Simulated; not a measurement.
## How the smallest direct gap on the k points sampled of MgS (model structure, started from the HgTe type and ended as rock salt, Fm-3m, No. 225, 6 atoms in a hexagonal cell) moves with the method

No measured value is used here. The hexagonal cell holds three primitive cells, so its bands are folded: a gap that is direct in this cell can join states at different k points of the primitive cell, and can lie below the primitive cell's direct gap.

```json
[
 {"level (code)": "LDA", "value (eV)": "3.64", "cell (Å³/atom)": "16.87"},
 {"level (code)": "PBE", "value (eV)": "___", "cell (Å³/atom)": "17.39"},
 {"level (code)": "PBEsol", "value (eV)": "3.64", "cell (Å³/atom)": "17.39"},
 {"level (code)": "PBE-D3(BJ)", "value (eV)": "___", "cell (Å³/atom)": "17.12"},
 {"level (code)": "r²SCAN", "value (eV)": "4.38", "cell (Å³/atom)": "17.61"},
 {"level (code)": "r²SCAN+rVV10", "value (eV)": "4.38", "cell (Å³/atom)": "17.47"},
 {"level (code)": "dielectric-dependent PBEsol hybrid", "value (eV)": "5.00", "cell (Å³/atom)": "17.39"},
 {"level (code)": "HSE06", "value (eV)": "___", "cell (Å³/atom)": "17.39"},
 {"level (code)": "PBE0", "value (eV)": "5.59", "cell (Å³/atom)": "17.39"}
]
```

### Question
Fill in the missing entries.

### Answer

- PBE, value (eV): 3.75
- PBE-D3(BJ), value (eV): 3.77
- HSE06, value (eV): 4.86

At these levels the smallest gap is indirect and lower: LDA 2.65, PBE 2.82, PBEsol 2.73, PBE-D3(BJ) 2.85, r²SCAN 3.46, r²SCAN+rVV10 3.45, dielectric-dependent PBEsol hybrid 3.99, HSE06 3.83, PBE0 4.55 eV. Computed values are for a static lattice.  The dielectric-dependent PBEsol hybrid took an exact-exchange fraction of 0.181 (1/ε∞ as computed). Values are at the level's own equilibrium cell; PBE at the PBEsol cell; dielectric-dependent PBEsol hybrid at the PBEsol cell; HSE06 at the PBEsol cell; PBE0 at the PBEsol cell. Cutoffs and k meshes differ between the levels. The program's density-functional and Hartree–Fock values are scalar-relativistic unless marked +SOC, with PAW data made under PBE.

A model structure was made by putting elements into a prototype or built by hand; here it ended with the formula and space group of a phase in our tables.
